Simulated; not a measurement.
NaCl, element substitutions

The reference is NaCl in the rock salt structure (space group Fm-3m, No. 225; a = 5.696 Å).

Each row replaces one element on all its sites; cell and atoms are relaxed.

Level of theory: PBE (PAW, no SOC).

```json
[
 {"variant": "base", "width of the top valence band": "0.71 eV", "electron mass": "0.40 mₑ (at Γ)", "volume per atom": "23.10 Å³", "gap character": "direct at Γ"},
 {"variant": "Na → Al", "width of the top valence band": "3.68 eV", "electron mass": "0.11 mₑ along k, 0.40 mₑ across (at L)", "volume per atom": "28.25 Å³", "gap character": "direct at L"},
 {"variant": "Cl → I", "width of the top valence band": "0.89 eV", "electron mass": "0.27 mₑ (at Γ)", "volume per atom": "34.80 Å³", "gap character": "direct at Γ"},
 {"variant": "Na → Li", "width of the top valence band": "1.08 eV", "electron mass": "0.47 mₑ (at Γ)", "volume per atom": "17.07 Å³", "gap character": "direct at Γ"}
]
```

With I present, leaving out spin-orbit coupling can change the band edges. Masses are band curvatures over ±0.01 Å⁻¹ around the edge. Along k means along the line from Γ to the band edge. No phonon test of stability was made. As relaxed here, AlCl is a hypothetical phase, not in the database extracts checked.
